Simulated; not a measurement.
# NH2 on the (100) surface of germanium (p(2x2) alternately buckled dimers; a constructed slab, bottom: dihydride, held), one in a cell of 66 Å², started at the site 'bridge Ge-Ge (span 4.1 Å)'

Method: r2SCAN, at the PBE geometry (plane waves to 500 eV, PAW).

Model: 43-atom slab, 11.3 Å thick at the start with caps and adatoms under the adsorbate (thin: gaps and levels are the slab's own), 3x3x1 mesh, Fermi-Dirac 0.01 eV, dipole correction, single point; no symmetry held, on the structure that PBE left; spin-polarised, ending with about 0.1 μB a cell, a value that depends on the mesh; orders that need a larger cell were not tried, no spin-orbit, no U, no dispersion correction. The slab shows no gap over 0.04 eV on its mesh. The program's check for a lower electronic state was not made. At the end it is bonded to Ge. In PBE it is, or lies within 0.03 eV of, the lowest of the starts that converged; the order may differ at this level.

* **adsorption energy against NH3(g) − ½ H2(g) at the same level**: -0.014 eV
* **work function of the top face**: 4.92 eV
* **change of the step from the bottom to the top vacuum level, against the clean slab**: 0.075 eV
* **height of the binding atom over the mean of the host atoms within 0.3 Å of the top one**: 1.326 Å
* **nearest host atoms of the binding atom**: Ge at 1.87 Å, Ge at 3.58 Å, Ge at 3.59 Å
* **caution**: the clean host was not checked against rearrangement in a larger or rattled cell
* **note**: in the relaxation the adsorbate left its starting site by 2.0 Å
* **cost**: about 29 core-minutes (a rough figure)

A negative adsorption energy means that the adsorbate is more stable on the surface than in its reference.
